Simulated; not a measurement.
# Several settings converged on a (110) slab of HgI2 (cut from a parent of space group no. 36; 12 atoms in the cell)

```
HgI2
1.0
   13.92668     0.00000     0.00000
    0.00000     4.45571     0.00000
    0.00000     0.00000    21.52519
Hg I
4 8
Direct
  0.00125   0.24605   0.37458
  0.50125   0.67963   0.43438
  0.00125   0.63118   0.56562
  0.50125   0.06476   0.62542
  0.63110   0.32065   0.38488
  0.13110   0.60502   0.42409
  0.37094   0.03771   0.48377
  0.87094   0.88797   0.32520
  0.63110   0.70579   0.57591
  0.13110   0.99016   0.61513
  0.37094   0.42285   0.67480
  0.87094   0.27310   0.51623
```

Base method: PBEsol, default PAW files made with PBE (plane waves).

Base settings: basis.ecutwfc = 30.9 Ry; kpoints.mp_grid.grid = 1 3 1; hamiltonian.xc = pbesol; hamiltonian.pseudopotentials = {kind: paw} (the program's default PAW files); scf.occupations.method = fermi_dirac; scf.occupations.width = 0.0015 Ry.

The count of work is k-points × plane waves × bands × iterations; it is no time. Core times come from one kind of shared machine, to one figure; runs under 30 s give none.

**The vacuum**

The mesh stays at the base's, so the ladder's end is converged at best in this setting alone.

Only quantities that move along the ladder and can be compared are tabulated.

```csv
vacuum between outermost atoms (Å),largest difference of a force vector from the last step's (eV/Å),gap on the mesh (eV),count of work / last,core time / last (rough)
3.0,0.018,2.282,0.22,–
4.0,0.010,2.305,0.25,–
5.0,0.006,2.319,0.27,–
6.0,0.004,2.326,0.29,–
7.0,0.003,2.330,0.31,–
8.0,0.002,2.331,0.33,–
10.0,0.001,2.332,0.37,–
12.0,0.000,2.332,0.42,0.3
14.0,0.000,2.332,0.46,0.3
17.0,0.000,2.332,0.52,0.4
20.0,0.000,2.332,0.59,0.4
25.0,0.000,2.332,0.69,0.5
30.0,0.000,2.332,1.0,1
```

Smallest vacuum between outermost atoms (Å) that holds the gap on the mesh within 0.01 eV of the last step, with all finer ones: 6.0, at 0.29 of the last step's count of work; the step before is off by 0.013 eV.

Smallest vacuum between outermost atoms (Å) that holds the forces within 0.005 eV/Å of the last step, with all finer ones: 6.0, at 0.29 of the last step's count of work; the step before is off by 0.006 eV/Å.

**The k-point mesh**

Only quantities that move along the ladder and can be compared are tabulated.

| kpoints.mp_grid.grid | free energy less the last step's (meV/atom) | largest difference of a force vector from the last step's (eV/Å) | gap on the mesh (eV) | count of work / last | core time / last (rough) |
|---|---|---|---|---|---|
| 1 2 1 | 72.11 | 0.090 | 2.292 | 0.083 | – |
| 1 3 1 | 10.90 | 0.019 | 2.332 | 0.083 | 0.05 |
| 1 4 1 | 3.46 | 0.020 | 2.318 | 0.12 | 0.06 |
| 2 4 1 | 1.53 | 0.003 | 2.320 | 0.25 | 0.1 |
| 2 5 1 | 0.28 | 0.001 | 2.338 | 0.25 | 0.2 |
| 2 6 1 | 0.06 | 0.000 | 2.321 | 0.33 | 0.2 |
| 3 8 1 | 0.00 | 0.000 | 2.321 | 0.42 | 0.3 |
| 3 9 1 | 0.00 | 0.000 | 2.339 | 0.42 | 0.3 |
| 4 10 1 | 0.00 | 0.000 | 2.321 | 0.94 | 0.8 |
| 4 12 1 | 0.00 | 0.000 | 2.321 | 1.1 | 1 |
| 5 14 1 | 0.00 | 0.000 | 2.321 | 1.0 | 1 |

Coarsest kpoints.mp_grid.grid that holds the free energy within 5 meV/atom of the last step, with all finer ones: 1 4 1, at 0.12 of the last step's count of work and about 0.06 of the last step's time; the step before is off by 11 meV/atom.

Coarsest kpoints.mp_grid.grid that holds the forces within 0.005 eV/Å of the last step, with all finer ones: 2 4 1, at 0.25 of the last step's count of work and about 0.1 of the last step's time; the step before is off by 0.020 eV/Å.

The gap on the mesh jumps up and down from mesh to mesh; it is no smooth measure of convergence.

**The plane-wave cutoff**

The mesh stays at the base's, so the ladder's end is converged at best in this setting alone.

Only quantities that move along the ladder and can be compared are tabulated.

| basis.ecutwfc | free energy less the last step's (meV/atom) | largest difference of a force vector from the last step's (eV/Å) | gap on the mesh (eV) |
|---|---|---|---|
| 15.4 Ry | 6320.71 | 0.068 | 2.275 |
| 18.4 Ry | 1124.06 | 0.019 | 2.313 |
| 21.7 Ry | 118.70 | 0.029 | 2.328 |
| 26.1 Ry | 3.79 | 0.002 | 2.332 |
| 30.9 Ry | 1.54 | 0.000 | 2.332 |
| 37.1 Ry | 0.28 | 0.000 | 2.332 |
| 46.3 Ry | 0.07 | 0.000 | 2.332 |
| 61.7 Ry | 0.00 | 0.000 | 2.332 |

Coarsest basis.ecutwfc that holds the gap on the mesh within 0.05 eV of the last step, with all finer ones: 18.4 Ry; the step before is off by 0.057 eV.

Coarsest basis.ecutwfc that holds the free energy within 1 meV/atom of the last step, with all finer ones: 37.1 Ry; the step before is off by 1.5 meV/atom.

Coarsest basis.ecutwfc that holds the forces within 0.01 eV/Å of the last step, with all finer ones: 26.1 Ry; the step before is off by 0.029 eV/Å.

On the base run: the starting cell comes from a database of computed structures (which also holds hypothetical and non-ambient phases and stackings), without a prior relaxation at this level. The slab is cut from that crystal, and its faces are unrelaxed. Its lattice was rescaled by up to half a per cent. Spin-orbit coupling is off. Spin polarisation is off, though cut faces can carry moments; a gap of a slab can lie between surface states.

Keys are those of the program.
